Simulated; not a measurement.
The starting structures come from a database of crystals and need not be the phases stable at ambient conditions.

 Where the default PAW files enter, the runs use the earlier of the program's two default sets.

By PBEsol, the system below comes out a metal.

Input:

```yaml
crystal:
  lattice:
    - [3.35453, 0.00000, 0.00000]
    - [0.00000, 5.47016, 0.00000]
    - [1.67727, 0.00000, 2.90511]
  atoms:
    - { symbol: Sb, position: [0.33333, 0.75000, 0.33333] }
    - { symbol: Sb, position: [0.66667, 0.25000, 0.66667] }
```

Space group of this cell: P6_3/mmc, hcp (Mg type). The cell is taken as given; by PBEsol its mean pressure is -1.3 GPa.

Calculation: PBEsol (plane waves, PAW).

The current runs along the normal of the first two printed vectors; no spin-orbit coupling. Scaled by the factor s: all lengths (ions clamped). The meshes follow the cell: 20×12×20 and 28×18 across at s = 0.98, 20×12×20 and 28×18 across at s = 1.00, 20×10×20 and 28×18 across at s = 1.02.

```json
[
 {"s": "0.98", "mean pressure (GPa)": "3.0", "ballistic conductance per area (both spins) (× 10¹⁵ S/m²)": "?"},
 {"s": "1.00", "mean pressure (GPa)": "-1.3", "ballistic conductance per area (both spins) (× 10¹⁵ S/m²)": "1.26"},
 {"s": "1.02", "mean pressure (GPa)": "-4.5", "ballistic conductance per area (both spins) (× 10¹⁵ S/m²)": "1.15"}
]
```

Question: Take the slope of the ballistic conductance per area (both spins) against ln s from the two given rows, extrapolate to s = 0.98, and say what the run there gives.

Answer: Slope = (1.15 − 1.26) / ln 1.02 = -5.55 × 10¹⁵ S/m². The line gives 1.26 + (-5.55) × ln 0.98 = 1.37 × 10¹⁵ S/m². The run gives 1.35 × 10¹⁵ S/m², close to the line. The small difference can come largely from the rounding of the rows and the finite mesh across, so it shows no clear curvature.
